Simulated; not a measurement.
Given:

```xyz
2
Lattice="2.4750 0.0000 0.0000 0.0000 2.4750 0.0000 1.2375 -1.2375 1.7944" Properties=species:S:1:pos:R:3 pbc="T T T"
C      0.0000     0.0000     0.0000
C      2.4750     1.2375     0.8972
```

No spin polarisation.

Computed with PBE, without spin-orbit coupling. Settings: 16×16×16 k-points, 0.05 eV Fermi–Dirac smearing.

Problem. Predict the electron mass, gap character, band gap and valence-band top at Γ.

Solution. 
- Electron mass: 1.6 mₑ along k, 0.29 mₑ across (off the special points)
- Gap character: indirect, Γ → Γ–X (75 % along)
- Band gap: 3.88 eV
- Valence-band top at Γ (three highest levels, from the VBM): 0.00, 0.00, -0.40 eV

The cells carry an imposed strain or load. Masses are band curvatures over ±0.01 Å⁻¹ around the edge. Along k means along the line from Γ to the band edge. Stability against distortions was not tested. The cell was made from C in the diamond structure (space group Fd-3m, No. 227) by this change: biaxial strain −2.00 %, plane normal [001], relaxed out of plane.
